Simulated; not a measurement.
# BAs (model structure, from the CsCl type, Pm-3m, No. 221): formation enthalpy by level of theory

No measured value is used here.

```
level (code)         value (eV/atom)
-------------------  ---------------
PBE                       …
PBEsol                1.445
PBE-D3(BJ)            1.472
r²SCAN                1.700
```

Q: Fill in the missing entries.

A: 
- PBE, value (eV/atom): 1.517

PBE, PBEsol, PBE-D3(BJ), r²SCAN: an element's reference phase differs from the standard state of thermochemical tables. Each level is taken at its own relaxed cell. The program's density-functional and Hartree–Fock values are scalar-relativistic unless marked +SOC, with PAW data made under PBE.

A model structure was made by putting elements into a prototype or built by hand; it is no filed structure, need not be a known phase, and can be a saddle point held by its symmetry.
